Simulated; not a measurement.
Take BeTe in the zinc blende structure (space group F-43m, No. 216; a = 5.554 Å) as the base.

Method: LDA, no spin-orbit coupling.

Base values:

| Item | Result |
|---|---|
| Hole mass | 0.20, 0.32, 0.32 mₑ (at Γ) |
| Band gap | 1.79 eV |
| Smallest direct gap | 3.59 eV |

Modification: a hydrostatic pressure of 30 GPa.

Task: Estimate the effect on the hole mass, band gap and smallest direct gap.

Result: The hole mass (degenerate bands, along [100]) becomes 0.21, 0.21, 0.24 mₑ (at Γ) (base: 0.20, 0.32, 0.32 mₑ (at Γ)); the band gap drops by 0.81 eV (1.79 eV → 0.98 eV); the smallest direct gap falls by 0.36 eV, from 3.59 eV to 3.23 eV.

Spin-orbit coupling, missing from the scalar runs, can matter with Te. Load acts through the strain it causes; cell and atoms are relaxed under it. Effective masses come from finite differences of ±0.01 Å⁻¹. No phonon test of stability was made. Competing high-pressure phases were not computed.
